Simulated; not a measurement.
# A computed series for ZrN: pressure series

Base system: ZrN in the rock salt structure (space group Fm-3m, No. 225; a = 4.5952 Å).

Cell and atoms are relaxed at each pressure.

Computed with PBE (PAW; 420 eV plane waves; without spin-orbit coupling), earlier PAW set.

Notes on the quantities. enthalpy: H = E + PV relative to the base's energy.

```tsv
change	density	enthalpy
base	7.20 g/cm³	–
pressure −2 GPa	7.14 g/cm³	-0.15 eV/atom
pressure −1 GPa	…	-0.08 eV/atom
pressure 3 GPa	7.29 g/cm³	+0.23 eV/atom
pressure 7 GPa	7.40 g/cm³	+0.52 eV/atom
pressure 15 GPa	7.60 g/cm³	+1.10 eV/atom
pressure 30 GPa	7.94 g/cm³	+2.16 eV/atom
pressure 50 GPa	8.34 g/cm³	+3.50 eV/atom
pressure 75 GPa	8.78 g/cm³	+5.09 eV/atom
pressure 100 GPa	9.16 g/cm³	+6.61 eV/atom
```

Task: What belongs in the blanks?

Result: 
- pressure −1 GPa, density: 7.17 g/cm³

Load acts through the strain it causes; cell and atoms are relaxed under it. Stability against distortions was not tested. Competing high-pressure phases were not computed. All final runs are without spin polarisation. An odd electron count without spin: ZrN.
